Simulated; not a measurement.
BeSe (F-43m), the program with PBEsol with spin-orbit coupling, rigid bands: Condition of this run: spin-orbit coupling switched on. band gap 2.32 eV, N_c = 1.89e19 cm⁻³ and N_v = 2.23e19 cm⁻³ at 300 K, conductivity masses of 0.350 mₑ (electrons) and 0.564 mₑ (holes). Take k_BT = 0.02585 eV.

**Question.** What built-in voltage has an abrupt junction with N_A = 1e17 and N_D = 1e18 cm⁻³, all dopants ionised?

**Answer.** V_bi = E_g/e − (k_BT/e) ln(N_c N_v/(N_A N_D)) = 2.32 − 0.02585 × 8.35 = 2.10 V. It follows the computed gap one for one.

**Question.** Find the intrinsic carrier density and the intrinsic Fermi level.

**Answer.** n_i = √(N_c N_v) exp(−E_g/2k_BT) = 2.05e19 × exp(−44.87) = 6.7e-1 cm⁻³. The level lies (k_BT/2) ln(N_v/N_c) = 2 meV from mid-gap (positive towards the conduction band). Each 0.1 eV added to the gap lowers n_i by a factor of 6.9.

**Question.** What thermal injection velocity √(2k_BT/πm) limits a ballistic channel?

**Answer.** 9.09e6 cm/s for electrons and 7.16e6 cm/s for holes, a ratio of √(m_h/m_e) = 1.27, for dilute carriers.

Rigid, parabolic bands with the computed gap; masses take one relaxation time for all states.
